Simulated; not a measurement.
The reference is HfO2 in the fluorite structure (space group Fm-3m, No. 225; a = 5.098 Å). Axes: x, y, z lie along the cube axes.

Calculations: PBE, scalar-relativistic without spin-orbit coupling.

Base values:

| Quantity | Result |
|---|---|
| Band gap | 3.75 eV |

Now apply this change: tensor shear ε_xy = +2.00 % (engineering shear γ = 0.0400); the atoms relax in the strained cell.

Problem. What does the calculation give for the band gap after the change?

Solution. The band gap stays 3.75 eV.

Problem. What happens to the energy relative to the base?

Solution. The energy increases by 3.6 meV/atom.

Problem. What does the calculation give for the stress after the change?

Solution. The stress (xx, yy, zz, yz, xz, xy; compression positive) comes out as (0.24, 0.24, 0.19, 0.00, 0.00, -2.62) GPa.

With Hf present, leaving out spin-orbit coupling can change the band edges. Stability against distortions was not tested. This is not the structure that HfO2 has at room temperature and ambient pressure.
